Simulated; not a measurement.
Start from BeS in the zinc blende structure (space group F-43m, No. 216; a = 4.838 Å).

The other end (x = 1) is CuS in the zinc blende structure (space group F-43m, No. 216; a model cell, its experimental status unchecked): 16.82 Å³/atom, gap zero; this end may not be an ambient phase.

The values are results of plane-wave PAW DFT at the PBEsol level (unnamed code 420 eV), spin-orbit coupling left out, not measurements.

Before the change:

* **Volume per atom**: 14.15 Å³

Perturbation: Cu replaces 75.0 % of the Be, ordered in a cell of 8 atoms (starting symmetry P-43m) and fully relaxed.

Starting cell:

```xyz
8
Lattice="-5.0559 0.0000 0.0000 0.0000 -5.0559 0.0000 0.0000 0.0000 5.0559" Properties=species:S:1:pos:R:3 pbc="T T T"
S     -1.2640    -1.2640     3.7919
S     -3.7919    -1.2640     1.2640
S     -1.2640    -3.7919     1.2640
S     -3.7919    -3.7919     3.7919
Cu     0.0000     0.0000     0.0000
Cu    -2.5279    -5.0559     2.5279
Cu    -5.0559    -2.5279     2.5279
Be    -2.5279    -2.5279     0.0000
```

Q: How does this affect the mean first-shell distances?

A: The mean first-shell distances comes out as Be–S 2.075 Å (end compound 2.095 Å), Cu–S 2.227 Å (end compound 2.219 Å).

Q: How does this affect the mixing energy?

A: The mixing energy comes out as +0.03 eV/atom (to 0.01 eV only: unlike meshes or grids) (against an end that may be hypothetical).

Q: Estimate the effect on the volume per atom.

A: The volume per atom rises by 1.952 Å³, from 14.15 Å³ to 16.11 Å³.

These are small ordered cells, not random alloys; other orderings at the same x differ. Whether these cells are dynamically stable was not tested. All final runs are without spin polarisation. An odd electron count without spin: BeCu3S4 and CuS.
